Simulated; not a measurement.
Take ZnS in the wurtzite structure (space group P6_3mc, No. 186; a = 3.8451 Å, c = 6.3057 Å) as the base. Axes: x lies along a and z along c of the hexagonal cell.

Level of theory: PBE, no SOC, earlier PAW set.

Before the change:

The valence-band top at Γ comes out as 0.00, 0.00, -0.07 eV and the shortest interatomic distance comes out as 2.357 Å. The electron mass comes out as 0.16 mₑ along c, 0.18 mₑ across (at Γ).

One thing is altered: uniaxial strain ε_yy = +0.88 %, all other strain components held at zero; the atoms relax in the strained cell.

Problem. How does this affect the valence-band top at Γ?

Solution. The valence-band top at Γ (three highest levels, from the VBM) becomes 0.00, -0.04, -0.07 eV (base: 0.00, 0.00, -0.07 eV).

Problem. What happens to the stress?

Solution. The stress (xx, yy, zz, yz, xz, xy; compression positive) is (-0.44, -1.00, -0.33, 0.00, 0.00, 0.00) GPa.

Problem. Predict the new shortest interatomic distance.

Solution. The shortest interatomic distance goes up by 0.006 Å (2.357 Å → 2.363 Å).

Problem. What does the calculation give for the electron mass after the change?

Solution. The electron mass goes from 0.16 mₑ along c, 0.18 mₑ across (at Γ) to 0.16 mₑ along z, 0.18 mₑ across (at Γ).

The levels and masses belong to the bands next to the band gap. Masses are band curvatures over ±0.01 Å⁻¹ around the edge. Stability against distortions was not tested.
